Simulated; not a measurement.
Start of a relaxation of (GaN)6/(InN)6 zinc blende (001) superlattice on InN (GaN and InN held in this type, which need not be the stable form):

```xyz
24
Lattice="3.5702 0.0000 0.0000 0.0000 3.5702 0.0000 0.0000 0.0000 27.7423" Properties=species:S:1:pos:R:3 pbc="T T T"
Ga     0.0000     0.0000     0.0000
N      1.7851     0.0000     1.0497
Ga     1.7851     1.7851     2.0994
N      0.0000     1.7851     3.1491
Ga     0.0000     0.0000     4.1988
N      1.7851     0.0000     5.2485
Ga     1.7851     1.7851     6.2983
N      0.0000     1.7851     7.3480
Ga     0.0000     0.0000     8.3977
N      1.7851     0.0000     9.4474
Ga     1.7851     1.7851    10.4971
N      0.0000     1.7851    11.5468
In     0.0000     0.0000    12.8089
N      1.7851     0.0000    14.0711
In     1.7851     1.7851    15.3332
N      0.0000     1.7851    16.5954
In     0.0000     0.0000    17.8575
N      1.7851     0.0000    19.1197
In     1.7851     1.7851    20.3819
N      0.0000     1.7851    21.6440
In     0.0000     0.0000    22.9062
N      1.7851     0.0000    24.1683
In     1.7851     1.7851    25.4305
N      0.0000     1.7851    26.6926
```

These are PBE (plane waves to 420 eV, PAW) values and carry that method's errors. Spin–orbit coupling is left out. Its k-point mesh 9×9×1, Fermi–Dirac width 0.01 eV.

Held fixed: cell quantities a, b, angles; free forces relaxed under 0.02 eV/Å.

Task: What does it relax into, and how much energy is released?

Result: The energy falls by 0.188 eV, and the end has space group P-4m2, which the start had and the run cannot lower.

```xyz
24
Lattice="3.5702 0.0000 0.0000 0.0000 3.5702 0.0000 0.0000 0.0000 27.0372" Properties=species:S:1:pos:R:3 pbc="T T T"
Ga     0.0000     0.0000     0.1576
N      1.7851     0.0000     1.1495
Ga     1.7851     1.7851     2.1368
N      0.0000     1.7851     3.1306
Ga     0.0000     0.0000     4.1226
N      1.7851     0.0000     5.1152
Ga     1.7851     1.7851     6.1077
N      0.0000     1.7851     7.0997
Ga     0.0000     0.0000     8.0935
N      1.7851     0.0000     9.0808
Ga     1.7851     1.7851    10.0727
N      0.0000     1.7851    11.0574
In     0.0000     0.0000    12.3253
N      1.7851     0.0000    13.5859
In     1.7851     1.7851    14.8487
N      0.0000     1.7851    16.1100
In     0.0000     0.0000    17.3721
N      1.7851     0.0000    18.6338
In     1.7851     1.7851    19.8954
N      0.0000     1.7851    21.1575
In     0.0000     0.0000    22.4188
N      1.7851     0.0000    23.6816
In     1.7851     1.7851    24.9422
N      0.0000     1.7851    26.2101
```
